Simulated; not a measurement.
Consider BP in the zinc blende structure (space group F-43m, No. 216; a = 4.548 Å). Axes: x, y, z lie along the cube axes.

Structures relaxed with PBE (PAW; 420 eV plane waves; no spin-orbit coupling).

Base:

Simulated powder pattern, Cu Kα, λ = 1.54184 Å (kinematic, ideal powder, no thermal factors, no anomalous dispersion; the 10 strongest lines at most, above 2 %, up to 2θ = 90°):

| 2θ (°) | I/Imax (%) | hkl |
|---|---|---|
| 34.14 | 100 | (111) |
| 39.63 | 25 | (200) |
| 57.29 | 43 | (220) |
| 68.41 | 35 | (311) |
| 71.91 | 5.8 | (222) |
| 85.37 | 7.1 | (400) |

Perturbation: uniaxial strain ε_zz = −1.00 %, all other strain components held at zero; the atoms relax in the strained cell.

After the change:

Simulated powder pattern, Cu Kα, λ = 1.54184 Å (kinematic, ideal powder, no thermal factors, no anomalous dispersion; the 10 strongest lines at most, above 2 %, up to 2θ = 90°):

```csv
2θ (°),d (Å),I/Imax (%),hkl
34.26,2.617,100,(111)
39.63,2.274,17,(200)
40.05,2.251,8.1,(020)
57.29,1.608,14,(202)
57.61,1.600,28,(220)
68.48,1.370,23,(311)
69.05,1.360,11,(131)
72.19,1.309,5.8,(222)
85.37,1.137,4.8,(400)
86.44,1.126,2.3,(040)
```

The indices refer to the base's conventional cell; one index is shown for lines that coincide. The space group is now I-4m2 (No. 119).

Whether these cells are dynamically stable was not tested.
